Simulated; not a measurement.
Base system: PbS in the rock salt structure (space group Fm-3m, No. 225; a = 5.9742 Å).

The values are results of DFT with r2SCAN, PAW potentials and a 500 eV plane-wave cutoff, no spin-orbit coupling, not measurements.

One change was made to it. Results:

The band gap changes from 0.69 eV to zero; the lattice parameter a shrinks by 0.8895 Å to 5.085 Å.

Q: Which of these changes matches the shifts?
A. pressure 75 GPa
B. pressure −2 GPa
C. pressure 7 GPa
D. pressure −1 GPa
E. pressure 3 GPa

A: A, pressure 75 GPa. For comparison, the band gap in the other runs: pressure 3 GPa gives 0.51 eV; pressure −1 GPa gives 0.76 eV; pressure 7 GPa gives 0.28 eV; pressure −2 GPa gives 0.82 eV.

A case with no gap was solved on a k-mesh chosen for an insulator, which is coarse for it. With Pb present, leaving out spin-orbit coupling can change the band edges. Load acts through the strain it causes; cell and atoms are relaxed under it. No phonon test of stability was made. No other phases were tried under pressure; real PbS leaves the rock salt structure well below 75 GPa, so that cell is hypothetical. All final runs are without spin polarisation.
